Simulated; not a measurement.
A computed series for AlRu: response to strain

The parent structure is AlRu in the CsCl type structure (space group Pm-3m, No. 221; relaxed with 0.1 eV smearing).

```yaml
crystal:
  lattice:
    - [2.98315, 0.00000, 0.00000]
    - [0.00000, 2.98315, 0.00000]
    - [0.00000, 0.00000, 2.98315]
  atoms:
    - { symbol: Al, position: [0.50000, 0.50000, 0.50000] }
    - { symbol: Ru, position: [0.00000, 0.00000, 0.00000] }
```

Cartesian axes are those of the cell as printed.

Strains are applied to the cell and any free atomic positions relax.

All numbers come from r2SCAN (PAW, no spin-orbit coupling).

Candidates:
(a) uniaxial strain ε_zz = −0.50 %
(b) uniaxial strain ε_zz = −2.50 %
(c) uniaxial strain ε_zz = −1.00 %
(d) uniaxial strain ε_zz = −1.50 %
(e) uniaxial strain ε_zz = −2.00 %

Notes on the quantities. energy relative to the base: free energy F.

Question: Order them by energy relative to the base, lowest first.

Answer: (a) uniaxial strain ε_zz = −0.50 % (+0.4 meV/atom), (c) uniaxial strain ε_zz = −1.00 % (+1.5 meV/atom), (d) uniaxial strain ε_zz = −1.50 % (+3.4 meV/atom), (e) uniaxial strain ε_zz = −2.00 % (+6.0 meV/atom), (b) uniaxial strain ε_zz = −2.50 % (+9.5 meV/atom)

No phonon test of stability was made. The final runs are not spin-polarised.
